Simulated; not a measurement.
A thermal frame of free sheet of monolayer 1H MoTe2, cell Te40Mo20, with vacuum along z, from MD with PBE, large-core Te at 540 K. All values below come from PBE, large-core Te (plane waves, PAW).

```
Quantity                                           Value
-----------------  -------------------------------------
plane-wave cutoff                                 420 eV
k-points                                          Γ only
Fermi-Dirac width                               0.050 eV
spin               not polarised; no spin-orbit coupling
```

A check of the k-sampling: on the last frame of the same run a denser mesh moved the PBE, large-core Te forces by 0.016 eV/Å rms and the free energy by 5 meV/atom.

```xyz
60
Lattice="17.7756 0.0000 0.0000 -7.1102 12.3153 0.0000 0.0000 0.0000 16.6158" Properties=species:S:1:pos:R:3 pbc="T T T"
Mo     0.4216     2.1760     8.2964
Te     2.1007     1.2140    10.3209
Te     2.0304     1.0971     6.3671
Mo    -1.5310     5.1630     8.3241
Te     0.4331     4.1550    10.1272
Te     0.4080     4.3280     6.7074
Mo    -3.1296     8.2293     8.1656
Te    -1.5103     7.1661    10.0143
Te    -1.3451     7.2371     6.4344
Mo    -5.0684    11.4574     8.3324
Te    -3.2922    10.2261    10.0853
Te    -3.3188    10.4231     6.3836
Mo     3.7440     2.1289     8.4824
Te     5.6364     0.9088    10.2008
Te     5.5532     1.0099     6.7210
Mo     2.2960     5.3028     8.5092
Te     4.0961     4.2738    10.4419
Te     3.8864     4.1399     6.7198
Mo     0.4271     8.1388     8.5094
Te     2.3294     7.1876    10.3673
Te     2.1911     7.2283     6.5990
Mo    -1.5615    11.1855     8.3001
Te     0.2419    10.2244    10.2648
Te     0.4042    10.2955     6.5852
Mo     7.3747     2.1991     8.4158
Te     9.1517     0.9950    10.1308
Te     9.1646     0.9662     6.6424
Mo     5.7742     5.3069     8.3741
Te     7.6464     4.1861    10.1824
Te     7.4492     4.1000     6.5115
Mo     4.0318     8.2537     8.4476
Te     5.8177     7.2223    10.2343
Te     5.8331     7.1477     6.4364
Mo     2.1529    11.1502     8.5208
Te     4.1658    10.1185    10.3699
Te     3.9174    10.2075     6.7181
Mo    11.0308     1.9586     8.3919
Te    12.7300     0.9969    10.2852
Te    12.8374     0.9387     6.5779
Mo     9.2135     5.0290     8.2540
Te    10.9939     4.1369    10.0571
Te    10.9754     3.8466     6.3497
Mo     7.4614     8.2959     8.3408
Te     9.2563     7.0813     9.9485
Te     9.2615     7.0980     6.4326
Mo     5.6336    11.2981     8.4198
Te     7.5491    10.2411    10.1947
Te     7.6573    10.5059     6.5143
Mo    14.5173     2.0988     8.3841
Te    16.3177     1.1683    10.1126
Te    16.4107     1.1150     6.6436
Mo    12.8023     5.0933     8.2534
Te    14.5325     4.2986    10.2051
Te    14.6683     4.1391     6.4337
Mo    11.0823     8.2801     8.2808
Te    12.8848     7.2525    10.0095
Te    12.7969     7.2465     6.5147
Mo     9.3039    11.2523     8.3603
Te    11.0295    10.3514    10.2060
Te    11.0932    10.2077     6.5406
```

**Question.** Give the forces on all atoms (eV/Å), the Kohn-Sham gap at the supercell's Γ point.

**Answer.** 
| atom | Fx Fy Fz |
|---|---|
| Mo1 | 0.272 -0.781 1.270 |
| Te2 | -0.676 -0.747 -0.529 |
| Te3 | 0.491 0.466 1.106 |
| Mo4 | 0.759 0.276 -0.101 |
| Te5 | -0.604 0.504 0.260 |
| Te6 | 0.590 -0.271 -0.813 |
| Mo7 | -0.645 1.136 0.451 |
| Te8 | 0.228 0.376 1.516 |
| Te9 | 0.369 -0.180 0.523 |
| Mo10 | 0.565 -0.165 0.262 |
| Te11 | -0.274 0.037 -0.091 |
| Te12 | 0.153 -0.576 0.589 |
| Mo13 | 1.037 -0.155 -0.165 |
| Te14 | -0.288 0.618 -0.519 |
| Te15 | 0.065 0.758 -0.472 |
| Mo16 | -0.412 -0.603 -0.077 |
| Te17 | -0.310 -0.574 -1.472 |
| Te18 | 0.494 0.324 -0.521 |
| Mo19 | 0.133 0.607 -1.560 |
| Te20 | -0.657 0.805 -0.230 |
| Te21 | 0.342 0.170 0.507 |
| Mo22 | 1.168 0.273 0.725 |
| Te23 | 0.172 -0.110 -0.289 |
| Te24 | -0.194 -0.661 0.704 |
| Mo25 | 0.081 -1.334 -0.169 |
| Te26 | 0.262 0.158 0.532 |
| Te27 | -0.068 -0.234 0.507 |
| Mo28 | 0.293 -1.712 0.568 |
| Te29 | -1.319 -0.035 0.482 |
| Te30 | -0.672 -0.029 -0.370 |
| Mo31 | 0.016 -1.494 -0.145 |
| Te32 | 0.206 0.340 0.033 |
| Te33 | -0.691 1.024 0.556 |
| Mo34 | -0.043 0.330 -0.222 |
| Te35 | -1.343 0.892 -0.275 |
| Te36 | -0.021 0.470 -1.152 |
| Mo37 | 0.040 0.473 -0.492 |
| Te38 | 0.399 0.300 -0.462 |
| Te39 | -0.361 0.441 -0.077 |
| Mo40 | 1.319 0.073 -1.135 |
| Te41 | 0.512 -0.443 0.189 |
| Te42 | 0.345 0.785 1.181 |
| Mo43 | 0.240 -0.372 -1.287 |
| Te44 | 0.383 0.915 0.713 |
| Te45 | 0.011 0.662 0.761 |
| Mo46 | 1.764 -0.153 0.468 |
| Te47 | -0.184 0.432 -0.166 |
| Te48 | -1.675 -1.425 -0.074 |
| Mo49 | -0.377 0.798 0.005 |
| Te50 | 0.515 -0.585 0.021 |
| Te51 | -0.516 -0.267 -0.454 |
| Mo52 | -0.192 0.205 -0.485 |
| Te53 | -0.278 -1.196 -0.294 |
| Te54 | -0.881 -0.528 0.258 |
| Mo55 | -0.541 -0.697 0.798 |
| Te56 | -0.343 -0.392 0.097 |
| Te57 | 0.092 -0.799 -0.826 |
| Mo58 | 0.536 1.255 0.739 |
| Te59 | 0.231 -0.509 -0.226 |
| Te60 | -0.517 1.124 -0.666 |
- Kohn-Sham gap at the supercell's Γ point = 0.96 eV
